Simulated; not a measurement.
Effect of pressure 50 GPa on BaTiO3

The parent structure is BaTiO3 (space group P4mm, No. 99; a = 3.9728 Å, c = 4.1123 Å).

It is then changed as follows: cell and atoms relaxed at a pressure of 50 GPa.

The values are results of r2SCAN (plane waves to 500 eV, PAW, spin-orbit coupling left out), earlier PAW set, not measurements. Settings: 8×8×8 k-points, 0.05 eV Fermi–Dirac smearing.

| quantity | base | changed | shift |
|---|---|---|---|
| volume per atom | 12.98 Å³ | 10.60 Å³ | -2.38 Å³ |
| density | 5.97 g/cm³ | 7.30 g/cm³ | +1.338 g/cm³ |
| shortest interatomic distance | 182.2 pm | 187.8 pm | +5.66 pm |
| enthalpy H = E + PV relative to the base's energy | – | +3.60 eV/atom | – |
| band gap | 2.23 eV | 2.43 eV | +0.20 eV |
| gap character | – | direct at Γ | – |
| hole mass (degenerate bands, along [100]) | – | 0.30, 0.97, 0.97 mₑ (at Γ) | – |

Load acts through the strain it causes; cell and atoms are relaxed under it. Masses are band curvatures over ±0.01 Å⁻¹ around the edge. Stability against distortions was not tested. No other phases were tried under pressure. All final runs are without spin polarisation. Along this pressure series the structure jumps between pressure 7 GPa and pressure 15 GPa; cells beyond that are another form of it. At 50 GPa it is the cubic perovskite (Pm-3m), with Ti back at the centre of its octahedron, so the short Ti–O bond of the tetragonal parent is gone. k-point labels follow each cell's own Brillouin zone.

The program is a code for electronic structure.
